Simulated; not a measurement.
# KMgF3: response to strain

Start from KMgF$_{3}$ in the cubic perovskite structure (space group Pm-3m, No. 221).

Space group Pm-3m (No. 221); a = 4.054 Å, b = 4.054 Å, c = 4.054 Å, α = 90.00°, β = 90.00°, γ = 90.00°

| atom | site | symmetry | x | y | z |
|---|---|---|---|---|---|
| K | 1a | m-3m | 0.0000 | 0.0000 | 0.0000 |
| Mg | 1b | m-3m | 0.5000 | 0.5000 | 0.5000 |
| F | 3c | 4/mm.m | 0.0000 | 0.5000 | 0.5000 |

Strains are applied to the cell and any free atomic positions relax.

Method: DFT with PBE, PAW potentials and a 420 eV plane-wave cutoff, scalar-relativistic without spin-orbit coupling.

```csv
isotropic strain (%),pressure (GPa)
-3,7.4
-2.4,?
-1.8,4.1
-1.2,2.6
-0.6,1.3
0,0.0
```

Q: Fit P = P₀ − Bδ + Cδ² with δ = (1 + ε)³ − 1 to the rows shown and predict the withheld row.

A: Least squares on the printed values gives P₀ = 0.0 GPa, B = 65.6 GPa, C = 217 GPa (largest residual 0.0 GPa); this predicts 5.7 GPa, and the run gives 5.7 GPa, in agreement.

Whether these cells are dynamically stable was not tested.
